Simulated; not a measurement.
A user runs the unnamed code on a (101) slab of As2Pt (cut from a parent of space group no. 205; 24 atoms in the cell) and asks whether the run is sound. The aim is a self-consistent single point with DFT, PBE, plane waves, PAW files.

Cell that was meant: a = 5.8617 Å, b = 8.2898 Å, c = 21.5122 Å, α = 90.00°, β = 90.00°, γ = 90.00°.

Part of the input:

Unnamed-code input:
```yaml
    - [0.000000, 8.289761, 0.000000]
    - [0.000000, 0.000000, 21.512200]
  atoms:
    - { symbol: As, position: [2.251438, 0.480433, 9.278707] }
    - { symbol: As, position: [3.610308, 4.625314, 7.000005] }
    - { symbol: As, position: [3.610308, 3.664447, 10.263600] }
    - { symbol: As, position: [2.251438, 5.586180, 10.263600] }
    - { symbol: As, position: [0.679435, 3.513740, 8.139291] }
    - { symbol: As, position: [5.182311, 1.592007, 8.139291] }
    - { symbol: As, position: [5.182311, 6.697754, 9.124206] }
    - { symbol: As, position: [0.679435, 6.697754, 7.154398] }
    - { symbol: As, position: [2.251438, 4.625314, 13.527302] }
    - { symbol: As, position: [3.610308, 0.480433, 11.248493] }
    - { symbol: As, position: [3.610308, 7.809328, 14.512195] }
    - { symbol: As, position: [2.251438, 1.441299, 14.512195] }
    - { symbol: As, position: [0.679435, 7.658620, 12.387908] }
    - { symbol: As, position: [5.182311, 5.736888, 12.387908] }
    - { symbol: As, position: [5.182311, 2.552873, 13.372801] }
    - { symbol: As, position: [0.679435, 2.552873, 11.402993] }
    - { symbol: Pt, position: [0.000000, 4.625314, 10.263600] }
    - { symbol: Pt, position: [0.000000, 0.480433, 10.263600] }
    - { symbol: Pt, position: [2.930873, 6.697754, 8.139291] }
    - { symbol: Pt, position: [2.930873, 2.552873, 8.139291] }
    - { symbol: Pt, position: [0.000000, 0.480433, 14.512195] }
    - { symbol: Pt, position: [0.000000, 4.625314, 14.512195] }
    - { symbol: Pt, position: [2.930873, 2.552873, 12.387908] }
    - { symbol: Pt, position: [2.930873, 6.697754, 12.387908] }
kpoints:
  mp_grid: { grid: [3, 2, 1] }
hamiltonian:
```

The program printed (abridged):

```
WARN basis.ecutwfc = 420 eV, the default
WARN dft: RAYON_NUM_THREADS=1 ignored (pool sized by the plan → 1); use --threads N
   [... lines left out ...]
Bands: 231, of which v1, the nominal top of the filled ones, is band 192 counted from 1 (191 counted from 0)
Symmetry: 1 space group operations
Space group: P1 (ITA 1), of the structure as read, at distance tolerance 1.0e-4 Å
k-points: 4 of 6 (time reversal used)
Initial density: superposition of atomic densities (neutral atoms: chi_scale 0, normalization atom)
Initial wavefunctions: pseudopotential atomic-orbital guess
Eigensolver: davidson
Functional: x = pbe(κ = 0.804, μ = 0.2195149727645171), c = pbe(β = 0.06672455060314922)
SCF iter   1: F=—  HF=-176213.280314 eV  |F-HF|=—  |Δ(HF+E_count)|=         —  Δρ=1.07e-1  dr2=1.50e2  ethr=3.10e-3  ⟨swp⟩=12.8  Hψ=7108  notcnv=0  defer=68
all-band conjugate gradients solve this SCF's bands
preconditioner: auto → LDOS
SCF iter   2: F=—  HF=-176243.052459 eV  |F-HF|=—  |Δ(HF+E_count)|=    2.98e1  S|Δr|=    0.00e0  Δρ=5.96e-2  dr2=5.16e1  ethr=3.10e-3  ⟨swp⟩=7.0  Hψ=3983  notcnv=0  defer=121
   [... lines left out ...]
SCF iter  15: F=—  HF=-176220.681450 eV  |F-HF|=—  |Δ(HF+E_count)|=   9.98e-7  S|Δr|=    0.00e0  Δρ=6.98e-6  dr2=7.01e-7  ethr=1.01e-9  ⟨swp⟩=3.2  Hψ=1742  notcnv=0  defer=118
SCF iter  16: F=—  HF=-176220.681450 eV  |F-HF|=—  |Δ(HF+E_count)|=   1.70e-7  S|Δr|=    0.00e0  Δρ=3.00e-6  dr2=1.66e-7  ethr=1.82e-10  ⟨swp⟩=3.0  Hψ=1738  notcnv=0  defer=118
SCF iter  17: F=-176220.681450 eV  HF=-176220.681450 eV  |F-HF|=1.28e-8  |Δ(HF+E_count)|=   5.21e-8  S|Δr|=    0.00e0  Δρ=1.33e-6  dr2=3.57e-8  ethr=2.60e-11  ⟨swp⟩=27.8  Hψ=9991  notcnv=0
SCF 1 converged in 17 iterations: F = -176220.681450 eV  dr2 = 3.57e-8
Stability not checked (fill_not_monotonic)
Free energy (F): -176220.681450 eV
Internal energy: -176220.676596 eV  (E = F + TS)
E sigma→0 (E₀):  -176220.679832 eV
Entropy (-TS):   -0.004854 eV (-0.202 meV/atom)
Fermi energy:    3.785186 eV
--- Forces (eV/Å), atoms counted from 1 ---
  atom   1  As   104.56331409 -1164.05912040   444.90964880
  atom   2  As     0.12463392    -0.12724834     1.31503745
  atom   3  As    -1.69112889    53.65898317    11.09695316
   [... lines left out ...]
  atom  24  Pt    -0.29666310   728.41361036     0.77872337
--- Stress (GPa, compression-positive) ---
      330.490771       6.654353     -11.122896
        6.654355    1057.638834    -163.189064
      -11.122889    -163.189062      93.958580
  P = ⅓ Tr σ = 494.0294 GPa (4940.294 kbar)
  The stress holds the Pulay correction. Without it, at fixed plane waves, as pw.x and ABINIT print it: P = 491.8247 GPa
```

Problem. Can these results be used? Check the input.

Solution. The run is not sound. The fault is fractional and Cartesian coordinates mixed up. Numbers meant as fractions of the cell vectors were read as lengths, or the reverse, so the atoms sit in the wrong places. To fix it, make label and numbers agree, by changing either. The run converged in 17 iterations without an error; against the sound input the free energy rises by 69.9 eV/atom and the largest force goes from 1.631 to 1256 eV/Å.

On the sound input: the starting cell comes from a database of computed structures (which also holds hypothetical and non-ambient phases and stackings), without a prior relaxation at this level. The slab is cut from that crystal, and its faces are unrelaxed. Its lattice was rescaled in the plane by a random factor within 2.5 % of one. Spin-orbit coupling is off. Spin polarisation is off. The two faces of this cut differ, and no dipole correction was used. Forces in this geometry exceed 1 eV/Å.
